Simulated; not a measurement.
SnSe (model structure, started from the cinnabar type, Fm-3m, No. 225, 6 atoms in the cell) was calculated with PBEsol (PAW).

Run with plane-wave cutoff 500 eV, 12×12×4 k mesh (along the axes of the cell as run), Fermi–Dirac smearing 0.05 eV, scalar-relativistic PAW data made under PBE.

Cell (relaxed at this level):

```yaml
crystal:
  lattice:
    - [4.20743, 0.00000, 0.00000]
    - [-2.10371, 3.64374, 0.00000]
    - [0.00000, 0.00000, 10.30555]
  atoms:
    - { symbol: Sn, position: [0.66669, 0.00000, 0.66667] }
    - { symbol: Sn, position: [0.00000, 0.66669, 0.33333] }
    - { symbol: Sn, position: [0.33331, 0.33331, 0.00000] }
    - { symbol: Se, position: [0.66665, 0.00000, 0.16667] }
    - { symbol: Se, position: [0.00000, 0.66665, 0.83333] }
    - { symbol: Se, position: [0.33335, 0.33335, 0.50000] }
```

Question: Give the computed band gap.

Answer: 
* **band gap**: 0.28 eV (on the SCF k mesh)

Note: the relaxation could raise the start's symmetry but not lower it, so the cell can be a saddle point.

Spin–orbit coupling is not included.

A model structure was made by putting elements into a prototype or built by hand; it is no filed structure, need not be a known phase, and can be a saddle point held by its symmetry.

The program is an electronic-structure code.
